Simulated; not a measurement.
Base system: LiH in the rock salt structure (space group Fm-3m, No. 225; a = 4.0075 Å).

(Cell as relaxed with PBE.)

Levels (PAW, earlier PAW set): PBE (420 eV, no spin-orbit coupling); r2SCAN (500 eV, no SOC).

Each level relaxes its own structure.

| quantity | PBE | r2SCAN |
|---|---|---|
| volume per atom | 8.04 Å³ | 8.02 Å³ |
| lattice parameter a | 4.007 Å | 4.004 Å |
| band gap | 2.98 eV | 3.63 eV |
| gap character | direct at X | direct at X |
| electron mass | 0.12 mₑ along k, 1.0 mₑ across | 0.13 mₑ along k, 0.98 mₑ across |

PBE's volume per atom lies 0.02 Å³ above r2SCAN's (0.3 %); PBE's lattice parameter a lies 0.0036 Å above r2SCAN's (0.1 %); PBE's band gap lies 0.65 eV below r2SCAN's; the two agree on the gap character. Neither level is exact; r2SCAN is the comparison here, not a measurement.

Effective masses come from finite differences of ±0.01 Å⁻¹. Along k means along the line from Γ to the band edge. Stability against distortions was not tested.
